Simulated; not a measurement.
**Cd(Se,Te): Cd$_{2}$SeTe**

A 16-atom cell of Cd(Se,Te) started in the zinc blende structure, site fractions Se 0.500, Te 0.500, short-range order -0.17 in the first shell of the mixed sites (0 is random, a negative value favours unlike neighbours), space group Ima2 at the end, an ordered arrangement that its symmetry holds.

The mixing enthalpy is taken against the end members in the zinc blende type (which need not be the stable form of CdSe), relaxed in the same cell and mesh.

The numbers are results of PBE (plane waves to 420 eV, PAW), not measurements. Spin–orbit coupling is left out; with elements this heavy it can move edges by tenths of an eV. Its k-point mesh 4×4×4, Fermi–Dirac width 0.01 eV.

* **volume per atom**: 32.92 Å³
* **Cd–Se bonds**: 2.718 Å on average, from 2.684 to 2.743 (16)
* **Cd–Te bonds**: 2.836 Å on average, from 2.821 to 2.859 (16)
* **mixing enthalpy per site of the mixed sublattice**: 31 meV
* **departure of the mean lattice parameter from Vegard's line**: under 0.15 %, inside the noise of the relaxations
* **PBE gap over the mesh and listed points off it**: 0.28 eV
* **gap bowing from this cell (PBE)**: 1.0 eV

```
CELL_PARAMETERS angstrom
      0.00132     6.40878     6.41199
      6.40878     0.00132     6.41199
      6.41011     6.41011     0.00000
ATOMIC_POSITIONS crystal
  Cd 0.99015 0.00998 0.00846
  Cd 0.99015 0.00998 0.49141
  Cd 0.00453 0.48521 0.00513
  Cd 0.98521 0.50453 0.50513
  Cd 0.49755 0.01233 0.99506
  Cd 0.51233 0.99755 0.49506
  Cd 0.50998 0.49015 0.99141
  Cd 0.50998 0.49015 0.50846
  Se 0.12716 0.12247 0.12518
  Te 0.12601 0.12367 0.62516
  Te 0.12596 0.62596 0.12404
  Te 0.12596 0.62596 0.62404
  Se 0.62445 0.12445 0.12555
  Se 0.62445 0.12445 0.62555
  Te 0.62367 0.62601 0.12516
  Se 0.62247 0.62716 0.62518
```
